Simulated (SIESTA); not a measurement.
**Worked example: self-consistent single point of Cs2SnI6 (Fm-3m, 9 atoms in the cell) in SIESTA**

Method: GGA PBEsol, numerical atomic orbitals TZP, PseudoDojo PBEsol standard norm-conserving potentials (rewritten from UPF to PSML) run with SIESTA.

Input:

```
# files in the folder: Cs.psml Sn.psml I.psml (PseudoDojo PBEsol standard)
SystemName  Cs2SnI6
SystemLabel siesta

NumberOfAtoms                9
NumberOfSpecies              3
%block ChemicalSpeciesLabel
  1 55 Cs
  2 50 Sn
  3 53 I
%endblock ChemicalSpeciesLabel
LatticeConstant              1.0 Bohr
%block LatticeVectors
     0.000000000   10.987549880   10.987549880
    10.987549880    0.000000000   10.987549880
    10.987549880   10.987549880    0.000000000
%endblock LatticeVectors
AtomicCoordinatesFormat      Fractional
%block AtomicCoordinatesAndAtomicSpecies
     0.250000000    0.250000000    0.250000000  1
     0.750000000    0.750000000    0.750000000  1
     0.000000000    0.000000000    0.000000000  2
     0.244950000    0.755050000    0.755050000  3
     0.755050000    0.244950000    0.244950000  3
     0.755050000    0.244950000    0.755050000  3
     0.244950000    0.755050000    0.244950000  3
     0.755050000    0.755050000    0.244950000  3
     0.244950000    0.244950000    0.755050000  3
%endblock AtomicCoordinatesAndAtomicSpecies

XC.functional                GGA
XC.authors                   PBEsol
PAO.BasisSize                TZP
PAO.EnergyShift              0.005 Ry
MeshCutoff                   300 Ry
%block kgrid.MonkhorstPack
    3   0   0  0.0
    0   3   0  0.0
    0   0   3  0.0
%endblock kgrid.MonkhorstPack
OccupationFunction           FD
ElectronicTemperature        10.0 meV

MaxSCFIterations             150
SCF.Mixer.Method             Broyden
SCF.Mixer.Weight             0.1
SCF.Mixer.History            8
SCF.DM.Tolerance             1.0E-05
Diag.ParallelOverK           true
WriteForces                  true
Charge.Mulliken              end
```

The program printed (abridged):

```
reinit: Reading from file input.fdf

reinit: System Name: Cs2SnI6
reinit: System Label: siesta

coor:   Atomic-coordinates input format  =     Fractional

siesta: Atomic coordinates (Bohr) and species
siesta:      5.49377   5.49377   5.49377  1        1
siesta:     16.48132  16.48132  16.48132  1        2
siesta:      0.00000   0.00000   0.00000  2        3
siesta:     16.59230  10.98755  10.98755  3        4
siesta:      5.38280  10.98755  10.98755  3        5
siesta:     10.98755  16.59230  10.98755  3        6
siesta:     10.98755   5.38280  10.98755  3        7
siesta:     10.98755  10.98755  16.59230  3        8
siesta:     10.98755  10.98755   5.38280  3        9

siesta: System type = bulk

initatomlists: Number of atoms, orbitals, and projectors:      9   144   260

siesta: ******************** Simulation parameters ****************************
redata: Spin configuration                          = none
redata: Time-Reversal Symmetry                      = T
redata: Number of Atomic Species                    =        3
redata: Mesh Cutoff                                 =   300.0000 Ry
redata: Net charge of the system                    =     0.0000 |e|
redata: Min. number of SCF Iter                     =        0
redata: Max. number of SCF Iter                     =      150
redata: SCF convergence failure will abort job
redata: SCF mix quantity                            = Hamiltonian
redata: Mix DM or H after convergence               =   F
redata: Recompute H after scf cycle                 =   F
redata: Mix DM in first SCF step                    =   T
redata: No kicks to SCF
redata: DM Mixing Weight for Kicks                  =     0.5000
redata: Require Harris convergence for SCF          =   F
redata: Harris energy tolerance for SCF             =     0.000100 eV
redata: Require DM convergence for SCF              =   T
redata: DM tolerance for SCF                        =     0.000010
   [... lines left out ...]
diag: Parallel distribution                         =     1 x     1
diag: Used triangular part                          = Lower
diag: Absolute tolerance                            =  0.100E-15
diag: Orthogonalization factor                      =  0.100E-05
diag: Memory factor                                 =  1.0000

superc: Internal auxiliary supercell:     5 x     5 x     5  =     125
superc: Number of atoms, orbitals, and projectors:   1125  18000  32500

                        Single-point calculation

superc: Internal auxiliary supercell:     5 x     5 x     5  =     125
superc: Number of atoms, orbitals, and projectors:   1125  18000  32500

outcell: Unit cell vectors (Ang):
        0.000000    5.814361    5.814361
        5.814361    0.000000    5.814361
        5.814361    5.814361    0.000000

outcell: Cell vector modules (Ang)   :    8.222748    8.222748    8.222748
outcell: Cell angles (23,13,12) (deg):     60.0000     60.0000     60.0000
outcell: Cell volume (Ang**3)        :    393.1298
new_DM -- step:     1
Initializing Density Matrix...

Attempting to read DM from file... Failed...
DM filled with atomic data:

InitMesh: MESH = 72 x 72 x 72 = 373248
InitMesh: Mesh cutoff (required, used) =   300.000   317.852 Ry

stepf: Fermi-Dirac step function
        iscf     Eharris(eV)        E_KS(eV)     FreeEng(eV)     dDmax    Ef(eV) dHmax(eV)
   scf:    1    -5527.719382    -5530.723926    -5530.723926  1.695265 -5.359668  7.039834
   scf:    2    -5531.787603    -5531.292913    -5531.292913  0.034302 -5.461409  5.197466
   scf:    3    -5532.036609    -5531.831943    -5531.831943  0.078894 -5.551244  1.027588
   scf:    4    -5531.976383    -5531.918456    -5531.919375  0.040019 -5.594150  0.306106
   scf:    5    -5531.915767    -5531.919944    -5531.922346  0.039733 -5.601069  0.267555
   scf:    6    -5531.921713    -5531.923695    -5531.925600  0.022502 -5.611883  0.227453
   [... 10 lines left out ...]
   scf:   17    -5531.925093    -5531.925093    -5531.927494  0.000020 -5.609297  0.000404
   scf:   18    -5531.925093    -5531.925093    -5531.927494  0.000016 -5.609299  0.000354
   scf:   19    -5531.925093    -5531.925093    -5531.927494  0.000013 -5.609300  0.000312
   scf:   20    -5531.925093    -5531.925093    -5531.927494  0.000011 -5.609300  0.000277
   scf:   21    -5531.925093    -5531.925093    -5531.927494  0.000009 -5.609300  0.000247
SCF Convergence by DM+H criterion
max |DM_out - DM_in|         :     0.0000091572
max |H_out - H_in|      (eV) :     0.0002470431
SCF cycle converged after 21 iterations

Using DM_out to compute the final energy and forces

siesta: E_KS(eV) =            -5531.9251

siesta: E_KS - E_eggbox =     -5531.9251

siesta: Atomic forces (eV/Ang):
     1   -0.000002   -0.000002   -0.000002
     2    0.000002    0.000002    0.000002
     3   -0.000000   -0.000000   -0.000000
     4   -0.388993   -0.000008   -0.000008
     5    0.388993    0.000008    0.000008
     6   -0.000008   -0.388993   -0.000008
     7    0.000008    0.388993    0.000008
     8   -0.000008   -0.000008   -0.388993
     9    0.000008    0.000008    0.388993
   Tot   -0.000000   -0.000000   -0.000000
   Max    0.388993
   Res    0.183373    sqrt( Sum f_i^2 / 3N )
   Max    0.388993    constrained

Stress tensor Voigt[x,y,z,yz,xz,xy] (kbar):       -4.14       -4.14       -4.14       -0.03       -0.03       -0.03
(Free)E + p*V (eV/cell)    -5530.9124
Target enthalpy (eV/cell)    -5531.9275

siesta: Program's energy decomposition (eV):
siesta: Ebs     =     -1012.157893
siesta: Eions   =      7144.291508
siesta: Ena     =      1676.816815
siesta: Ekin    =      2080.089457
siesta: Enl     =      -556.369340
siesta: Eso     =         0.000000
siesta: Edftu   =         0.000000
siesta: DEna    =        25.519435
siesta: DUscf   =         0.972438
siesta: DUext   =         0.000000
siesta: Ex      =     -1473.772462
siesta: Ec      =      -140.889929
siesta: Exc     =     -1614.662391
siesta: Eharris =     -5531.925093
siesta: Etot    =     -5531.925093
siesta: FreeEng =     -5531.927494

siesta: Atomic forces (eV/Ang):
siesta:      1   -0.000002   -0.000002   -0.000002
siesta:      2    0.000002    0.000002    0.000002
siesta:      3   -0.000000   -0.000000   -0.000000
siesta:      4   -0.388993   -0.000008   -0.000008
siesta:      5    0.388993    0.000008    0.000008
siesta:      6   -0.000008   -0.388993   -0.000008
siesta:      7    0.000008    0.388993    0.000008
siesta:      8   -0.000008   -0.000008   -0.388993
   [... lines left out ...]
siesta: Cell volume =        393.129807 Ang**3
siesta:           4.13685651         13.54061361  kBar
   [... lines left out ...]
             -0.095   0.139   0.139   0.261   0.014   0.005   0.012   0.014

              0.018
   5  6.885   1.528  -0.021   0.284   1.713   1.713   1.281  -0.060  -0.060
             -0.095   0.139   0.139   0.261   0.014   0.005   0.012   0.014

              0.018
   6  6.885   1.528  -0.021   0.284   1.281   1.713   1.713  -0.095  -0.060
             -0.060   0.261   0.139   0.139   0.014   0.014   0.012   0.005

              0.018
   7  6.885   1.528  -0.021   0.284   1.281   1.713   1.713  -0.095  -0.060
             -0.060   0.261   0.139   0.139   0.014   0.014   0.012   0.005

              0.018
   8  6.885   1.528  -0.021   0.284   1.713   1.281   1.713  -0.060  -0.095
             -0.060   0.139   0.261   0.139   0.005   0.014   0.021   0.014

              0.009
   9  6.885   1.528  -0.021   0.284   1.713   1.281   1.713  -0.060  -0.095
             -0.060   0.139   0.261   0.139   0.005   0.014   0.021   0.014

              0.009

mulliken: Qtot =       74.000

Mulliken Atomic Populations:
Atom #   charge [q] valence [e]  Species
     1    -0.051541    9.051541  Cs
     2    -0.051541    9.051541  Cs
     3    -0.587315   14.587315  Sn
     4     0.115066    6.884934  I
     5     0.115066    6.884934  I
     6     0.115066    6.884934  I
     7     0.115066    6.884934  I
     8     0.115066    6.884934  I
     9     0.115066    6.884934  I
 Total    -0.000000
```

The run converged in 21 iterations. The Mulliken charges (Sn and Cs negative, I positive) have the reverse of the expected polarity: this analysis splits the overlap of diffuse orbitals arbitrarily and depends strongly on the basis, so they don't show real charge transfer.

The starting cell comes from a database of computed structures (which also holds hypothetical and non-ambient phases and stackings), without a prior relaxation at this level. Its lattice was rescaled by a random factor within 2.5 % of one. Values carry the incompleteness of an atom-centred basis. The run gives no clean gap (levels at the Fermi energy touch, overlap or are partly filled at this smearing), which alone does not show that the compound is a metal.

Cost on one core of a shared machine: roughly 60 s.
